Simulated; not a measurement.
## ZnGeP2: response to strain

Start from ZnGeP2 in the chalcopyrite structure (space group I-42d, No. 122; a = 5.500 Å, c = 10.845 Å).

Strains are applied to the cell and any free atomic positions relax.

All numbers come from plane-wave PAW DFT at the PBE level (unnamed code 420 eV), no SOC.

Notes on the quantities. pressure: mean of the normal stresses, compression positive; band gap: an upper bound: an edge found on the path is not a true extremum; the base alone.

```tsv
case	pressure	band gap	volume per atom
base	0.0 kbar	1.14 eV	20.50 Å³
isotropic strain −3.00 %	83.6 kbar	1.10 eV	18.71 Å³
isotropic strain −2.25 %	59.3 kbar	1.13 eV	19.15 Å³
isotropic strain −1.50 %	?	1.17 eV	19.59 Å³
```

Task: Fill in the withheld entries from the trend.

Result: 
- isotropic strain −1.50 %, pressure: 37.4 kbar

Stability against distortions was not tested.
